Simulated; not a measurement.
The starting structures come from a database of crystals and need not be the phases stable at ambient conditions.

 Where the default PAW files enter, the runs use the earlier of the program's two default sets.

Crystal: RuSe$_{2}$ (Pa-3, not sure to be the ambient phase, 12 atoms a cell, 17.7 Å³ an atom); both levels run on this one cell.

Complex bands along the normal of (001) by the program (plane waves, PAW, no spin-orbit coupling). r2SCAN gives a gap of 0.56 eV on a 6×6×6 k-mesh and, at the middle of that gap, a slowest decay of 0.143 1/Å. The mesh misses the very top of the valence band, so the true gap is somewhat smaller.

Problem. What does PBE give on the same cell, and what does that do to the current through 2 nm?

Solution. Gap 0.42 eV on the same mesh (again somewhat too large), κ = 0.127 1/Å. The mid-gap transmission through 2 nm changes by exp(2 × 20 × (0.143 − 0.127)) = a factor of 1.9 against r2SCAN.

The program is a first-principles code.
